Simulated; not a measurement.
Base system: Ba in the bcc (W type) structure (space group Im-3m, No. 229; a = 5.0687 Å).

The other end (x = 1) is Be in the bcc (W type) structure (space group Im-3m, No. 229; a model cell, its experimental status unchecked): 7.81 Å³/atom, gap zero; this end may not be an ambient phase.

Level of theory: DFT with r2SCAN, PAW potentials and a 500 eV plane-wave cutoff, without spin-orbit coupling.

For the base:

The band gap comes out as zero and the volume per atom comes out as 65.11 Å³.

Perturbation: a fraction x = 0.25 of the Ba sites is given to Be, ordered in a cell of 4 atoms (starting symmetry Immm) and fully relaxed.

Starting cell:

```xyz
4
Lattice="0.0000 0.0000 -4.6659 -4.6659 4.6659 0.0000 6.9988 2.3329 2.3329" Properties=species:S:1:pos:R:3 pbc="T T T"
Be     0.0000     0.0000     0.0000
Ba    -2.3329     2.3329    -2.3329
Ba     0.0000     4.6659     0.0000
Ba     2.3329     2.3329    -2.3329
```

**Question.** Estimate the effect on the mixing energy, band gap and volume per atom.

**Answer.** The mixing energy comes out as +0.30 eV/atom (to 0.01 eV only: unlike meshes or grids) (against an end that may be hypothetical); the band gap is still zero; the volume per atom drops by 18.59 Å³ (65.11 Å³ → 46.52 Å³).

These are small ordered cells, not random alloys; other orderings at the same x differ. Stability against distortions was not tested. Under x(Be) = 0.25, 4 atoms, Immm the cell changed shape so far that it is another structure. This is not the structure that Be has at room temperature and ambient pressure.
